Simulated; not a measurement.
A periodic model of liquid or glassy (it is in mid-quench) IGZO (In6Ga6Zn14O32): The frame is taken from the quench, at a set temperature of 1667 K (mean kinetic temperature of the ramp that ends there 1720 K), run with the CHGNet potential and a short-range wall. O atoms were pushed apart under 1.9 Å during the dynamics, to hinder bonds among them. The volume is set by the preparation, not predicted. It is a model cell: composition and starting density were chosen by hand, and all elements were melted together. Levels lie close to the Fermi energy in this frame, and no moments were tried. The stretch lasted under a few ps.

```
Ga3In3Zn7O16
1.0
    8.98356     0.00000     0.00000
    0.00000     8.98356     0.00000
    0.00000     0.00000     8.98356
In Ga Zn O
6 6 14 32
Direct
  0.94403   0.31321   0.12589
  0.65367   0.99824   0.96343
  0.02091   0.49236   0.75193
  0.03547   0.13564   0.83621
  0.09720   0.01120   0.24147
  0.92295   0.70603   0.06400
  0.27763   0.51221   0.22377
  0.73649   0.45961   0.42418
  0.70471   0.73553   0.29535
  0.39191   0.81259   0.29064
  0.78340   0.04412   0.32711
  0.49097   0.19706   0.35510
  0.53057   0.69006   0.67654
  0.39911   0.52912   0.46037
  0.22643   0.81206   0.90839
  0.06016   0.60977   0.40198
  0.59679   0.39628   0.13313
  0.15555   0.82746   0.62564
  0.35159   0.14847   0.05852
  0.37133   0.30652   0.68900
  0.70310   0.16276   0.63559
  0.83469   0.84287   0.75775
  0.65994   0.40803   0.80444
  0.12209   0.24094   0.47307
  0.45870   0.99362   0.62870
  0.36131   0.56258   0.86928
  0.87272   0.03728   0.68386
  0.11858   0.48929   0.05938
  0.20841   0.99643   0.72216
  0.61017   0.04505   0.42633
  0.75507   0.56161   0.19474
  0.23253   0.45088   0.39984
  0.45751   0.49989   0.65749
  0.10057   0.15985   0.04563
  0.35540   0.17982   0.51073
  0.83166   0.64430   0.86749
  0.42774   0.63485   0.20053
  0.02002   0.71938   0.56598
  0.32703   0.01082   0.21472
  0.71590   0.20347   0.12471
  0.65316   0.65239   0.47291
  0.38158   0.31812   0.16870
  0.93588   0.46327   0.32899
  0.60198   0.88318   0.71968
  0.87640   0.31649   0.86166
  0.41837   0.91446   0.95227
  0.33201   0.73515   0.47263
  0.54158   0.40493   0.35213
  0.16163   0.32703   0.69471
  0.52995   0.16773   0.78304
  0.51250   0.46448   0.93663
  0.76282   0.39315   0.62268
  0.64085   0.92375   0.18398
  0.16941   0.63248   0.84176
  0.12000   0.82155   0.12053
  0.90092   0.93473   0.94643
  0.88817   0.86105   0.33685
  0.97703   0.15436   0.34377
```

All values below come from PBE, scalar-relativistic without spin-orbit coupling (plane waves to 420 eV, PAW). Sampling: the zone centre alone; Fermi-Dirac width 0.1 eV; no spin polarisation. One k-point is coarse where levels lie close to the Fermi energy, as here: forces can move by some tenths of an eV/Å on a denser mesh.

Problem. What static pressure (without the ions' kinetic part) does the frame have on this sampling and cutoff?

Solution. 6.43 GPa

Problem. Predict the force on each atom.

Solution. 
```json
[
 {"atom": "In1", "Fx": "-0.26", "Fy": "1.82", "Fz": "-0.85"},
 {"atom": "In2", "Fx": "-0.73", "Fy": "0.48", "Fz": "-0.40"},
 {"atom": "In3", "Fx": "-3.57", "Fy": "0.38", "Fz": "0.55"},
 {"atom": "In4", "Fx": "-1.01", "Fy": "-1.04", "Fz": "-2.53"},
 {"atom": "In5", "Fx": "1.27", "Fy": "-3.17", "Fz": "-2.36"},
 {"atom": "In6", "Fx": "1.16", "Fy": "-0.13", "Fz": "0.26"},
 {"atom": "Ga7", "Fx": "-2.07", "Fy": "-2.56", "Fz": "-6.57"},
 {"atom": "Ga8", "Fx": "0.47", "Fy": "0.70", "Fz": "0.92"},
 {"atom": "Ga9", "Fx": "0.36", "Fy": "1.96", "Fz": "-0.35"},
 {"atom": "Ga10", "Fx": "-0.35", "Fy": "2.15", "Fz": "-1.35"},
 {"atom": "Ga11", "Fx": "0.47", "Fy": "-0.97", "Fz": "-1.84"},
 {"atom": "Ga12", "Fx": "-2.08", "Fy": "1.02", "Fz": "-1.03"},
 {"atom": "Zn13", "Fx": "1.45", "Fy": "1.19", "Fz": "-0.70"},
 {"atom": "Zn14", "Fx": "3.42", "Fy": "1.36", "Fz": "1.77"},
 {"atom": "Zn15", "Fx": "1.04", "Fy": "3.34", "Fz": "1.83"},
 {"atom": "Zn16", "Fx": "0.00", "Fy": "0.04", "Fz": "0.06"},
 {"atom": "Zn17", "Fx": "-0.45", "Fy": "0.74", "Fz": "-1.17"},
 {"atom": "Zn18", "Fx": "3.06", "Fy": "2.83", "Fz": "0.87"},
 {"atom": "Zn19", "Fx": "-0.51", "Fy": "-0.74", "Fz": "-2.05"},
 {"atom": "Zn20", "Fx": "0.72", "Fy": "-1.17", "Fz": "0.67"},
 {"atom": "Zn21", "Fx": "0.90", "Fy": "0.24", "Fz": "0.65"},
 {"atom": "Zn22", "Fx": "0.06", "Fy": "-1.04", "Fz": "-0.68"},
 {"atom": "Zn23", "Fx": "0.86", "Fy": "-0.02", "Fz": "0.46"},
 {"atom": "Zn24", "Fx": "1.36", "Fy": "1.24", "Fz": "1.38"},
 {"atom": "Zn25", "Fx": "-2.10", "Fy": "1.77", "Fz": "0.22"},
 {"atom": "Zn26", "Fx": "-1.48", "Fy": "-0.06", "Fz": "0.21"},
 {"atom": "O27", "Fx": "0.02", "Fy": "0.91", "Fz": "-1.23"},
 {"atom": "O28", "Fx": "-0.43", "Fy": "-0.10", "Fz": "2.29"},
 {"atom": "O29", "Fx": "0.55", "Fy": "-0.23", "Fz": "0.68"},
 {"atom": "O30", "Fx": "-0.36", "Fy": "1.30", "Fz": "1.99"},
 {"atom": "O31", "Fx": "-0.77", "Fy": "1.16", "Fz": "-1.65"},
 {"atom": "O32", "Fx": "-4.87", "Fy": "-2.17", "Fz": "1.49"},
 {"atom": "O33", "Fx": "-0.14", "Fy": "0.19", "Fz": "0.94"},
 {"atom": "O34", "Fx": "1.43", "Fy": "-0.25", "Fz": "1.58"},
 {"atom": "O35", "Fx": "-0.50", "Fy": "-0.80", "Fz": "-0.47"},
 {"atom": "O36", "Fx": "0.14", "Fy": "-0.27", "Fz": "-1.91"},
 {"atom": "O37", "Fx": "1.07", "Fy": "1.71", "Fz": "-0.67"},
 {"atom": "O38", "Fx": "-3.82", "Fy": "-3.54", "Fz": "-0.07"},
 {"atom": "O39", "Fx": "1.05", "Fy": "-1.60", "Fz": "3.06"},
 {"atom": "O40", "Fx": "0.74", "Fy": "-0.02", "Fz": "1.02"},
 {"atom": "O41", "Fx": "0.09", "Fy": "0.36", "Fz": "0.15"},
 {"atom": "O42", "Fx": "0.03", "Fy": "-0.68", "Fz": "0.22"},
 {"atom": "O43", "Fx": "-0.49", "Fy": "-1.97", "Fz": "1.07"},
 {"atom": "O44", "Fx": "1.15", "Fy": "-2.19", "Fz": "0.58"},
 {"atom": "O45", "Fx": "0.93", "Fy": "0.56", "Fz": "1.48"},
 {"atom": "O46", "Fx": "-0.37", "Fy": "0.65", "Fz": "0.26"},
 {"atom": "O47", "Fx": "-0.09", "Fy": "2.13", "Fz": "0.26"},
 {"atom": "O48", "Fx": "2.67", "Fy": "-1.59", "Fz": "1.21"},
 {"atom": "O49", "Fx": "-0.93", "Fy": "-1.36", "Fz": "-0.70"},
 {"atom": "O50", "Fx": "0.52", "Fy": "0.50", "Fz": "-0.28"},
 {"atom": "O51", "Fx": "2.04", "Fy": "-0.89", "Fz": "1.61"},
 {"atom": "O52", "Fx": "0.47", "Fy": "-0.87", "Fz": "-2.10"},
 {"atom": "O53", "Fx": "-0.06", "Fy": "-2.30", "Fz": "1.06"},
 {"atom": "O54", "Fx": "1.21", "Fy": "0.46", "Fz": "-1.01"},
 {"atom": "O55", "Fx": "0.39", "Fy": "-1.45", "Fz": "-0.28"},
 {"atom": "O56", "Fx": "-1.17", "Fy": "0.04", "Fz": "0.88"},
 {"atom": "O57", "Fx": "-0.59", "Fy": "0.01", "Fz": "-0.73"},
 {"atom": "O58", "Fx": "-1.94", "Fy": "1.95", "Fz": "1.31"}
]
```
(forces in eV/Å)
